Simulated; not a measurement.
Consider the following.

```
AlNi
1.0
    2.90934     0.00000     0.00000
    0.00000     4.11443     0.00000
    0.00000     2.05721     2.03819
Al Ni
1 1
Direct
  0.00000   0.00000   0.00000
  0.50000   0.50000   0.00000
```

No spin polarisation.

The values are results of PBE, without spin-orbit coupling, earlier PAW set, not measurements. k-mesh 20×20×20 (Γ-centred); smearing 0.1 eV (Fermi–Dirac).

Question: Predict the in-plane stress and space group.

Answer: 
- Mean in-plane stress (compression positive) = -1.7 GPa
- Space group = Cmmm (No. 65)

The cells carry an imposed strain or load. Stability against distortions was not tested. The final runs are not spin-polarised. The cell was made from AlNi in the CsCl type structure (space group Pm-3m, No. 221; non-magnetic) by this change: biaxial strain +0.56 %, plane normal [110], relaxed out of plane.
